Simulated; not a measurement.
## By hand: formation energy of ZrN (rock salt, Fm-3m) from the elements

Subject: the formation energy of ZrN (rock salt, Fm-3m) from the elements. Reaction: Zr (hcp) + 1/2 N2 (gas) → ZrN (rock salt). The sign is products less reactants. The value is per atom of the solid.

ZrN (rock salt, Fm-3m), 2 atoms in the cell; metallic (partly filled levels) with PBE. Conventional cell: a = b = c = 4.5947 Å, α = β = γ = 90.00°.

Setting: static, neutral cells (PAW) whose structures rest at the PBE level. The program runs with its PAW set soft_1. Other levels take these structures. The lattices are those relaxed with PBE, so at other levels the solids can be strained, which adds to the spread.

Total energies of the cells in eV, at zero smearing width. They compare only within one column; the weights balance every element.

| cell | atoms | weight | r2SCAN+D4 | PBEsol |
|---|---|---|---|---|
| ZrN (rock salt) | 2 | +2 | -4583.96234 | -4510.98863 |
| Zr (hcp) | 2 | −1 | -8390.22952 | -8257.29348 |
| N2 (gas) | 2 | −1 | -769.62547 | -756.95268 |

r2SCAN+D4: 2 × (-4583.96234) − (-8390.22952) − (-769.62547) = -8.070 eV; dividing by 4 atoms gives -2.02 eV/atom.

PBEsol: 2 × (-4510.98863) − (-8257.29348) − (-756.95268) = -7.731 eV; dividing by 4 atoms gives -1.93 eV/atom.

What follows from the r2SCAN+D4 value: A formula unit of ZrN has 2 atoms, so it forms with -2.0174 × 2 = -4.035 eV, or -389.3 kJ/mol at 96.485 kJ/mol per eV.
